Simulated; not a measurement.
Thickness series in Ca

Base system: Ca in the fcc (Cu type) structure (space group Fm-3m, No. 225).

```xyz
1
Lattice="0.0000 2.7632 2.7632 2.7632 0.0000 2.7632 2.7632 2.7632 0.0000" Properties=species:S:1:pos:R:3 pbc="T T T"
Ca     0.0000     0.0000     0.0000
```

Cartesian axes are those of the cell as printed.

Free-standing slabs (1 atom(s) a layer) normal to [111] with 15 Å of vacuum; in-plane cell held at bulk.

Calculations: PBE, PAW, 420 eV (no SOC), earlier PAW set.

Notes on the quantities. excess energy per area of both faces: slab less bulk energy over the cell's area: twice a surface energy; uncertain by up to 0.08 J/m²; layer's space group: with vacuum.

| variant | excess energy per area of both faces | layer's space group | shortest interatomic distance |
|---|---|---|---|
| base | – | – | 3.908 Å |
| 1 layer | – | P6/mmm (No. 191) | 3.908 Å |
| 2 layers | 0.90 J/m² | P-3m1 (No. 164) | 3.759 Å |
| 3 layers | 0.93 J/m² | P-3m1 (No. 164) | 3.835 Å |
| 4 layers | 0.94 J/m² | P-3m1 (No. 164) | 3.835 Å |
| 5 layers | 0.9 J/m² | P-3m1 (No. 164) | 3.842 Å |
| 6 layers | 0.9 J/m² | P-3m1 (No. 164) | 3.845 Å |
| 7 layers | 0.9 J/m² | P-3m1 (No. 164) | 3.843 Å |

Slab and bulk use different k-meshes, which limits the precision of the excess energy. Stability against distortions was not tested.
